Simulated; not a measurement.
## CaO: element substitutions

Take CaO in the rock salt structure (space group Fm-3m, No. 225) as the base.

```yaml
crystal:
  lattice:
    - [0.00000, 2.41539, 2.41539]
    - [2.41539, 0.00000, 2.41539]
    - [2.41539, 2.41539, 0.00000]
  atoms:
    - { symbol: Ca, position: [0.00000, 0.00000, 0.00000] }
    - { symbol: O, position: [0.50000, 0.50000, 0.50000] }
```

Each row replaces one element on all its sites; cell and atoms are relaxed.

Levels (PAW): PBE (420 eV, without spin-orbit coupling); PBEsol (420 eV, no spin-orbit coupling).

The base cell above is that of PBE; each level relaxes its own structures.

```json
[
 {"case": "Ca → Sr", "band gap, PBE": "3.33 eV", "band gap, PBEsol": "…"},
 {"case": "O → F", "band gap, PBE": "zero", "band gap, PBEsol": "zero"},
 {"case": "O → S", "band gap, PBE": "2.38 eV", "band gap, PBEsol": "…"}
]
```

Problem. Some entries are withheld; estimate them.

Solution. 
- Ca → Sr, band gap, PBEsol: 3.20 eV
- O → S, band gap, PBEsol: 2.16 eV

The two levels differ by at most about 0.22 eV. They put the cases in the same order.

No phonon test of stability was made. As relaxed here, CaF is a hypothetical phase, not in the database extracts checked. All final runs are without spin polarisation. An odd electron count without spin: CaF.
